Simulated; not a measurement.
## A computed series for CdSe: response to strain

Consider CdSe in the zinc blende structure (space group F-43m, No. 216; a = 6.196 Å). Axes: x, y, z lie along the cube axes.

Strains are applied to the cell and any free atomic positions relax; under biaxial strain the out-of-plane vector relaxes too.

Levels (PAW): PBE (420 eV, no spin-orbit coupling); PBEsol (420 eV, no spin-orbit coupling).

The base cell above is that of PBE; each level relaxes its own structures.

```csv
case,"shift of the gap caused by the change, PBE","shift of the gap caused by the change, PBEsol"
"biaxial strain −1.42 %, plane normal [110], relaxed out of plane",-0.02 eV,-0.03 eV
isotropic strain −0.30 %,+0.02 eV,[?]
isotropic strain +1.46 %,-0.09 eV,[?]
```

Q: What belongs in the blanks?

A: 
- isotropic strain −0.30 %, shift of the gap caused by the change, PBEsol: +0.02 eV
- isotropic strain +1.46 %, shift of the gap caused by the change, PBEsol: -0.08 eV

The two levels differ by at most about 0.02 eV. They put the cases in the same order.

Stability against distortions was not tested.
